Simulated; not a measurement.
Start from SiC in the zinc blende structure (space group F-43m, No. 216; a = 4.357 Å). Axes: x, y, z lie along the cube axes.

Calculations: PBEsol (PAW, no spin-orbit coupling).

Strains are applied to the cell and any free atomic positions relax.

One change was made to it. Results:

The smallest direct gap decreases by 0.17 eV, from 4.45 eV to 4.28 eV; the valence-band top at Γ (three highest levels, from the VBM) changes from 0.00, 0.00, 0.00 eV to 0.00, -0.09, -0.17 eV.

### Question
Name the change that was made.
(A) tensor shear ε_xy = +1.43 %
(B) tensor shear ε_xy = +0.29 %
(C) tensor shear ε_xy = +1.71 %
(D) tensor shear ε_xy = +1.14 %
(E) tensor shear ε_xy = +0.86 %

### Answer
E, tensor shear ε_xy = +0.86 %. For comparison, the valence-band top at Γ in the other runs: tensor shear ε_xy = +0.29 % gives 0.00, -0.03, -0.06 eV; tensor shear ε_xy = +1.14 % gives 0.00, -0.12, -0.23 eV; tensor shear ε_xy = +1.71 % gives 0.00, -0.19, -0.34 eV; tensor shear ε_xy = +1.43 % gives 0.00, -0.15, -0.29 eV.

No phonon test of stability was made.
